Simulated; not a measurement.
Starting structure for a constructed model of the (110) surface of bcc Fe, ferromagnetic, a pseudomorphic layer of Co in the host's stacking (bottom of the slab: a bare face, its two planes held).

```
CELL_PARAMETERS angstrom
      2.45146     0.00000     0.00000
     -0.81715     2.31126     0.00000
      0.00000     0.00000    28.50000
ATOMIC_POSITIONS crystal
  Fe 0.50000 0.50000 0.28408
  Fe 0.00000 0.00000 0.35431
  Fe 0.50000 0.50000 0.42455
  Fe 0.00000 0.00000 0.49478
  Fe 0.50000 0.50000 0.56501
  Fe 0.00000 0.00000 0.63524
  Co 0.50000 0.50000 0.71592
```

All values below come from PBE (plane waves to 420 eV, PAW).

Slab: 7 atoms, 12.3 Å thick at the start; k 16x16x1, smearing 0.1 eV, dipole-corrected; 2 atoms held, the rest relaxed; held to the start's symmetry, so lower structures may exist; spin-polarised, no spin-orbit, no U. Held atoms (counted from 1): 1, 2.

Problem. Which atoms move most when this structure relaxes, how far, and what energy is gained?

Solution. the energy falls by 0.26 eV. The run ends with a moment of 15.7 μB a cell. It is one candidate, not shown to be the stable structure of the face. Moves over a fifth of the largest (Å, atoms counted from 1):

```csv
atom,Δx,Δy,Δz
Co7,0.00,0.00,-0.32
```

Path of the relaxation:

| step | E − E_final (eV) | largest force component (eV/Å) |
|---|---|---|
| 1 | 0.256 | 1.284 |
| 2 | 0.029 | 0.538 |
| 3 | 0.003 | 0.190 |
| 4 | 0.001 | 0.110 |
| 5 | 0.000 | 0.003 |
| 6 | 0.000 | 0.003 |
